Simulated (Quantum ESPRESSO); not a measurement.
Output of a Quantum ESPRESSO run (abridged):

```
     G-vector sticks info
     --------------------
     sticks:   dense  smooth     PW     G-vecs:    dense   smooth      PW
     Sum        4773    4773   1379               171263   171263   26513

     bravais-lattice index     =            7
     lattice parameter (alat)  =      17.3142  a.u.
     unit-cell volume          =    1618.4500 (a.u.)^3
     number of atoms/cell      =           14
     number of atomic types    =            3
     number of electrons       =       144.00
     number of Kohn-Sham states=           86
     kinetic-energy cutoff     =      85.0000  Ry
     charge density cutoff     =     340.0000  Ry
     scf convergence threshold =      1.0E-10
     mixing beta               =       0.7000
     number of iterations used =            8  plain     mixing
     Exchange-correlation= PBESOL
                           (   1   4  10   8   0   0   0)

     crystal axes: (cart. coord. in units of alat)
               a(1) = (   0.500000  -0.500000   0.311811 )
               a(2) = (   0.500000   0.500000   0.311811 )
               a(3) = (  -0.500000  -0.500000   0.311811 )

     reciprocal axes: (cart. coord. in units 2 pi/alat)
               b(1) = (  1.000000 -1.000000  0.000000 )
               b(2) = (  0.000000  1.000000  1.603535 )
               b(3) = ( -1.000000  0.000000  1.603535 )

     ./Bi.upf
     Pseudo is Norm-conserving + core correction, Zval = 15.0
     Using radial grid of 1474 points,  8 beta functions with:

     ./Pd.upf
     Pseudo is Norm-conserving + core correction, Zval = 18.0
     Using radial grid of 1238 points,  6 beta functions with:

     ./O.upf
     Pseudo is Norm-conserving + core correction, Zval =  6.0
     Using radial grid of  936 points,  5 beta functions with:

     atomic species   valence    mass     pseudopotential
     Bi               15.00   208.98040     Bi( 1.00)
     Pd               18.00   106.42000     Pd( 1.00)
   [... lines left out ...]
                       cart. coord. in units 2pi/alat
        k(    1) = (   0.0000000   0.0000000   0.0000000), wk =   0.0312500
        k(    2) = (  -0.2500000   0.0000000   0.4008839), wk =   0.2500000
        k(    3) = (   0.5000000   0.0000000  -0.8017677), wk =   0.1250000
        k(    4) = (  -0.2500000   0.2500000   0.8017677), wk =   0.2500000
        k(    5) = (   0.5000000   0.2500000  -0.4008839), wk =   0.5000000
        k(    6) = (   0.2500000   0.2500000   0.0000000), wk =   0.1250000
        k(    7) = (   0.5000000  -0.5000000  -1.6035354), wk =   0.0625000
        k(    8) = (   0.0000000   0.0000000   0.8017677), wk =   0.0625000
        k(    9) = (   0.7500000   0.0000000  -0.4008839), wk =   0.2500000
        k(   10) = (   0.5000000   0.0000000   0.0000000), wk =   0.1250000
        k(   11) = (   0.7500000  -0.7500000  -1.6035354), wk =   0.1250000
        k(   12) = (   0.5000000  -0.5000000  -0.8017677), wk =   0.0625000
        k(   13) = (   0.0000000   0.0000000  -1.6035354), wk =   0.0312500

     Dense  grid:   171263 G-vectors     FFT dimensions: (  80,  80,  80)

     Initial potential from superposition of free atoms

     starting charge     143.9966, renormalised to     144.0000
     Self-consistent Calculation

     iteration #  1     ecut=    85.00 Ry     beta= 0.70
     Davidson diagonalization with overlap
     ethr =  1.00E-02,  avg # of iterations =  2.3

     total energy              =   -1448.97682045 Ry
     estimated scf accuracy    <      10.75429726 Ry

     iteration #  2     ecut=    85.00 Ry     beta= 0.70
     Davidson diagonalization with overlap
     ethr =  7.47E-03,  avg # of iterations =  3.2

     total energy              =   -1450.81891520 Ry
     estimated scf accuracy    <      45.54318742 Ry

     iteration #  3     ecut=    85.00 Ry     beta= 0.70
     Davidson diagonalization with overlap
     ethr =  7.47E-03,  avg # of iterations =  2.9

     total energy              =   -1456.16720889 Ry
     estimated scf accuracy    <       1.43447751 Ry

   [... 9 blocks of this kind left out ...]

     iteration # 13     ecut=    85.00 Ry     beta= 0.70
     Davidson diagonalization with overlap
     ethr =  1.50E-11,  avg # of iterations =  2.0

     total energy              =   -1456.31136466 Ry
     estimated scf accuracy    <          1.4E-10 Ry

     iteration # 14     ecut=    85.00 Ry     beta= 0.70
     Davidson diagonalization with overlap
     ethr =  1.00E-13,  avg # of iterations =  4.7
     End of self-consistent calculation

          k = 0.0000 0.0000 0.0000 ( 21419 PWs)   bands (ev):

   -74.6331 -74.6229 -40.6179 -40.6179 -40.6056 -40.6056 -39.9829 -39.8439
   -13.6482 -13.6482 -13.6131 -13.5761 -13.5286 -13.5286 -13.4744 -13.4744
   -13.4496 -13.4471 -13.4421 -13.4407 -13.4387 -13.4312 -13.4037 -13.4037
   -13.4026 -13.3860 -13.3681 -13.3681  -9.7229  -9.2348  -8.2555  -8.2555
    -8.0170  -8.0170  -7.7976  -7.5994  -1.4290  -1.4290  -0.6468  -0.3162
     3.7445   3.7776   4.0991   4.1563   4.1563   4.1976   4.5714   4.6960
     4.9014   4.9014   5.1065   5.3187   5.9776   6.2446   6.2846   6.2846
     6.4993   6.4993   6.8237   6.8713   6.8713   6.8997   7.2092   7.2092
     7.3471   8.3563   8.3563   8.5759   8.5880   8.9881   8.9881  10.1359
    10.5629  11.1602  11.8890  12.1284  12.1284  12.2503  12.9573  12.9573
    12.9822  13.6279  13.6279  14.0813  14.4090  14.5072

          k =-0.2500 0.0000 0.4009 ( 21415 PWs)   bands (ev):

   -74.6316 -74.6244 -40.6161 -40.6161 -40.6074 -40.6074 -39.9627 -39.8644
   -13.6283 -13.6280 -13.5950 -13.5782 -13.5408 -13.5379 -13.5012 -13.4932
   -13.4658 -13.4654 -13.4426 -13.4405 -13.4308 -13.4305 -13.4077 -13.4073
   -13.3785 -13.3743 -13.3689 -13.3680  -9.5300  -9.1214  -8.4898  -8.4279
    -8.0075  -7.9539  -7.8300  -7.6395  -1.2718  -1.2133  -0.7451  -0.3849
     3.4671   3.6914   3.9301   4.0114   4.0151   4.3854   4.8038   4.8560
     5.1163   5.1383   5.5063   5.6106   5.8432   5.9216   5.9967   6.2769
     6.3348   6.5764   6.6222   6.8450   7.0516   7.2217   7.2896   7.4319
     7.4755   8.0346   8.1389   8.4386   8.7787   8.8545   8.8876   9.6672
    10.2675  11.2252  11.6644  11.9006  12.1466  12.2126  12.9842  13.2441
    13.2850  13.4728  13.8918  13.8988  14.1572  14.3780

   [... 11 blocks of this kind left out ...]

     the Fermi energy is    10.2882 ev

!    total energy              =   -1456.31136466 Ry
     estimated scf accuracy    <          4.5E-11 Ry
     smearing contrib. (-TS)   =      -0.00003586 Ry
     internal energy E=F+TS    =   -1456.31132880 Ry

     The total energy is F=E-TS. E is the sum of the following terms:
   [... lines left out ...]
     atom    2 type  1   force =    -0.01353286    0.01353286    0.00651940
     atom    3 type  1   force =    -0.01353286   -0.01353286    0.00651940
     atom    4 type  1   force =     0.01353286   -0.01353286    0.00651940
     atom    5 type  2   force =     0.00000000   -0.00000000    0.00179692
     atom    6 type  2   force =     0.00000000   -0.00000000    0.00179692
     atom    7 type  3   force =    -0.00188225    0.01222729   -0.00370893
     atom    8 type  3   force =    -0.01222729   -0.00188225   -0.00370893
     atom    9 type  3   force =     0.00188225   -0.01222729   -0.00370893
     atom   10 type  3   force =     0.01222729    0.00188225   -0.00370893
     atom   11 type  3   force =    -0.00188225   -0.01222729   -0.00370893
     atom   12 type  3   force =    -0.01222729    0.00188225   -0.00370893
     atom   13 type  3   force =     0.00188225    0.01222729   -0.00370893
     atom   14 type  3   force =     0.01222729   -0.00188225   -0.00370893

     Total force =     0.054553     Total SCF correction =     0.000024

          total   stress  (Ry/bohr**3)                   (kbar)     P=      -62.87
  -0.00045166   0.00000000   0.00000000          -66.44        0.00        0.00
   0.00000000  -0.00045166   0.00000000            0.00      -66.44        0.00
   0.00000000   0.00000000  -0.00037882            0.00        0.00      -55.73

   JOB DONE.
```

Problem. Write an input that gives this output.

Solution. Other spellings and defaults could give the same log, and not every line can be read from it. The input that was run (DFT, PBEsol, plane waves, PseudoDojo standard norm-conserving (PBESOL) pseudopotentials):

```fortran
&control
  calculation = 'scf'
  prefix = 'bi2pdo4'
  outdir = './work'
  pseudo_dir = './'
  tprnfor = .true.
  tstress = .true.
/
&system
  ibrav = 7
  celldm(1) = 17.3142074360
  celldm(3) = 0.623622013900
  nat = 14
  ntyp = 3
  ecutwfc = 85
  occupations = 'smearing'
  smearing = 'mp'
  degauss = 0.0099958
/
&electrons
  conv_thr = 1.0d-10
/
ATOMIC_SPECIES
Bi   208.9804  Bi.upf
Pd   106.4200  Pd.upf
O     15.9990  O.upf
ATOMIC_POSITIONS angstrom
Bi   -2.9900197606    1.5911222394    0.1328458965
Bi   -1.5911222394    6.1722642394    0.1328458965
Bi   -1.5911222394    2.9900197606    2.9897468965
Bi   -2.9900197606   -1.5911222394    2.9897468965
Pd    0.0000000000    0.0000000000    1.8689846342
Pd    0.0000000000    0.0000000000    4.7258856342
O    -5.5772655165    2.7936720144   -0.9191221897
O    -2.7936720144    3.5850184835   -0.9191221897
O     0.9961235165    1.7874699856    1.9377788103
O    -1.7874699856    0.9961235165    1.9377788103
O    -5.5772655165   -2.7936720144    1.9377788103
O    -2.7936720144    5.5772655165    1.9377788103
O    -3.5850184835    2.7936720144    1.9377788103
O     2.7936720144    3.5850184835    1.9377788103
K_POINTS automatic
4 4 4  0 0 0
```

The starting cell comes from a database of computed structures (which also holds hypothetical and non-ambient phases and stackings), without a prior relaxation at this level. Its lattice was rescaled by a random factor within 2.5 % of one. Spin polarisation is off. With a pressure of about -6 GPa the cell is away from its equilibrium volume at this level.
